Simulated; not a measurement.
# Relaxation of the atoms of the (111) slab of TiPbO3 (cut from a parent of space group no. 99; 15 atoms in the cell) at several settings

```
PbTiO3
1.0
    5.42342     0.00000     0.00000
    2.71171     5.03013     0.00000
    0.00000     0.00000    22.63620
Ti Pb O
3 3 9
Cartesian
  3.88224   2.34073   9.06041
  1.17052   0.87887  11.37091
  6.59394   4.44713  13.68141
  1.17052   0.70319   8.00000
  6.59394   4.27145  10.31049
  3.88223   2.80958  12.62099
  2.52638   1.29454  10.01149
  5.23809   1.29454  10.01149
  3.88223   3.81539  10.01521
  7.94980   4.86280  12.32199
  5.23809   4.86280  12.32199
  6.59394   2.35353  12.32571
  5.23809   3.40094  14.63249
  2.52638   3.40094  14.63249
  3.88223   0.89166  14.63620
```

Base: PBE, PAW files. Its settings: kpoints.mp_grid.grid = 4 4 1; hamiltonian.xc = pbe; hamiltonian.pseudopotentials = {kind: paw} (the program's default PAW files); scf.occupations.method = cold; scf.occupations.width = 0.136 eV.

Each line gives the change from the base single point and the result:

- atoms moved at random; relax: default → atoms; relax.f_tol: default → 0.005 eV/Å: pressure averaged over the cell with its vacuum 1.11 GPa; largest force (vector length) 0.003 eV/Å; relaxation steps 57; free energy against the base single point -365.9 meV/atom.
- relax: default → atoms (the start's Cm symmetry is kept): pressure averaged over the cell with its vacuum 1.86 GPa; largest force (vector length) 0.008 eV/Å; relaxation steps 16; free energy against the base single point -313.9 meV/atom.
- atoms moved at random; relax: default → atoms; relax.f_tol: default → 0.1 eV/Å: no result, since the self-consistent cycle failed to converge within 100 iterations at one of the geometries; the looser force threshold is not shown to be the cause.

The starting cell comes from a database of computed structures (which also holds hypothetical and non-ambient phases and stackings), without a prior relaxation at this level. The slab is cut from that crystal, and its faces are unrelaxed in the base run. Moving the atoms at random breaks the slab's symmetry, which lets the relaxation reach a lower, less symmetric structure; the gain in energy over the symmetric relaxation is not due to the tighter force threshold. Its lattice was rescaled in the plane by a random factor within 2.5 % of one. Spin polarisation is off, so a magnetic state, if there is one, cannot be reached. The two faces of this cut differ, and no dipole correction was used. In the base run, forces exceed 1 eV/Å.

Keys are those of the program.
